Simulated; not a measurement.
The starting structures come from a database of crystals and need not be the phases stable at ambient conditions.

 Where the default PAW files enter, the runs use the earlier of the program's two default sets.

By LDA and PBEsol, the system below comes out a metal.

```xyz
1
Lattice="3.9876 0.0000 0.0000 1.8995 3.5061 0.0000 1.9938 1.1874 0.8195" Properties=species:S:1:pos:R:3 pbc="T T T"
Cu     0.0000     0.0000     0.0000
```

Space group of this cell: I4/mmm. The cell is taken as given; by PBEsol its mean pressure is -1.4 GPa.

The current runs along the normal of the first two printed vectors, the (111) plane. All runs by the program, plane waves and PAW, without spin-orbit coupling; the base is PBEsol.

```csv
run,mean pressure (GPa),"G/A, both spins (10¹⁵ S/m²)"
base,-1.4,1.20
all lengths scaled by 0.98,9.8,…
all lengths scaled by 1.02,-9.5,…
lda in place of pbesol,-7.8,1.20
"lengths across the current scaled by 0.98, ions clamped",5.7,1.23
"lengths along the current scaled by 1.03, ions clamped",-5.6,1.17
```

Question: What belongs in the gaps?

Answer: 
- all lengths scaled by 0.98, G/A, both spins (10¹⁵ S/m²): 1.25
- all lengths scaled by 1.02, G/A, both spins (10¹⁵ S/m²): 1.16
